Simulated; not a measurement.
Starting structure for H on the 1x1 (111) surface of fcc Ag, one in a 2x1 cell, started at the site 'top Ag'.

```
CELL_PARAMETERS angstrom
      5.86677     0.00000     0.00000
     -1.46669     2.54038     0.00000
      0.00000     0.00000    26.50000
ATOMIC_POSITIONS crystal
  Ag 0.16667 0.66667 0.36572
  Ag 0.66667 0.66667 0.36572
  Ag 0.33333 0.33333 0.45551
  Ag 0.83333 0.33333 0.45551
  Ag 0.00000 0.00000 0.54449
  Ag 0.50000 0.00000 0.54449
  Ag 0.16667 0.66667 0.63428
  Ag 0.66667 0.66667 0.63428
  H  0.16667 0.66667 0.70220
```

Level of theory: PBE (plane waves to 420 eV, PAW).

Model: 9-atom slab, 7.1 Å thick at the start under the adsorbate (thin: gaps and levels are the slab's own), 6x12x1 mesh, Fermi-Dirac 0.1 eV, dipole correction, 4 atoms held, the rest relaxed; held to the start's symmetry, so lower structures may exist; no spin, no spin-orbit, no U, no dispersion correction. Held atoms (counted from 1): 1, 2, 3, 4.

Which atoms move most when this structure relaxes, how far, and what energy is gained?

the energy falls by 0.72 eV. At the end it is bonded to 3 Ag. In PBE it is, or lies within 0.03 eV of, the lowest of the starts that converged. Moves over a fifth of the largest (Å, atoms counted from 1):

```
atom    Δx    Δy     Δz
----  ----  ----  -----
H9    1.45  0.84  -0.85
```

Path of the relaxation:

```json
[
 {"step": "1", "E − E_final (eV)": "0.717", "largest force component (eV/Å)": "1.076"},
 {"step": "3", "E − E_final (eV)": "0.622", "largest force component (eV/Å)": "0.045"},
 {"step": "5", "E − E_final (eV)": "0.592", "largest force component (eV/Å)": "0.119"},
 {"step": "7", "E − E_final (eV)": "0.471", "largest force component (eV/Å)": "0.366"},
 {"step": "8", "E − E_final (eV)": "0.352", "largest force component (eV/Å)": "0.455"},
 {"step": "10", "E − E_final (eV)": "0.087", "largest force component (eV/Å)": "0.335"},
 {"step": "12", "E − E_final (eV)": "0.009", "largest force component (eV/Å)": "0.065"},
 {"step": "14", "E − E_final (eV)": "0.000", "largest force component (eV/Å)": "0.007"}
]
```
